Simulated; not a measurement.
System: rock-salt GaN (model structure). Method: PBE-D4 (plane waves, PAW).

Numerical settings: plane-wave cutoff 500 eV, 16×16×16 k mesh, Fermi–Dirac smearing 0.05 eV, scalar-relativistic PAW data made under PBE.

Cell (relaxed at this level):

```cif
data_GaN
_chemical_formula_sum 'Ga1 N1'
_space_group_name_H-M_alt 'P 1'
_space_group_IT_number 1
_cell_length_a 2.98434
_cell_length_b 2.98434
_cell_length_c 2.98434
_cell_angle_alpha 60.000
_cell_angle_beta 60.000
_cell_angle_gamma 60.000
loop_
_space_group_symop_operation_xyz
  'x, y, z'
loop_
_atom_site_label
_atom_site_type_symbol
_atom_site_fract_x
_atom_site_fract_y
_atom_site_fract_z
_atom_site_occupancy
Ga1 Ga 0.00000 0.00000 0.00000 1
N1 N 0.50000 0.50000 0.50000 1
```

**Question.** Give the computed band gap.

**Answer.** 
band gap: 0.63 eV (on the SCF k mesh)

Note: the relaxation could raise the start's symmetry but not lower it, so the cell can be a saddle point.

Spin–orbit coupling is not included.

The result took roughly 24 core-seconds.

A model structure was made by putting elements into a prototype or built by hand; it is no filed structure, need not be a known phase, and can be a saddle point held by its symmetry.

The program is an electronic-structure code.
